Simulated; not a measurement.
MgO2H2 (P-3m1, No. 164), treated with PBE (PAW).

Settings: plane-wave cutoff 500 eV, 18×18×10 k mesh (along the axes of the cell as run), Fermi–Dirac smearing 0.05 eV, scalar-relativistic PAW data made under PBE.

Cell (relaxed at this level):

```
CELL_PARAMETERS angstrom
      3.19066     0.00000     0.00000
     -1.59533     2.76319     0.00000
      0.00000     0.00000     4.83056
ATOMIC_POSITIONS crystal
  Mg 0.00000 0.00000 0.00000
  H  0.66667 0.33333 0.58417
  H  0.33333 0.66667 0.41583
  O  0.66667 0.33333 0.78459
  O  0.33333 0.66667 0.21541
```

### Question
What does this level give for the band gap?

### Answer

- band gap: 4.15 eV (on the SCF k mesh)

The computed numbers hold no vibrational or temperature effects.

Computing time: very roughly 120 core-seconds.
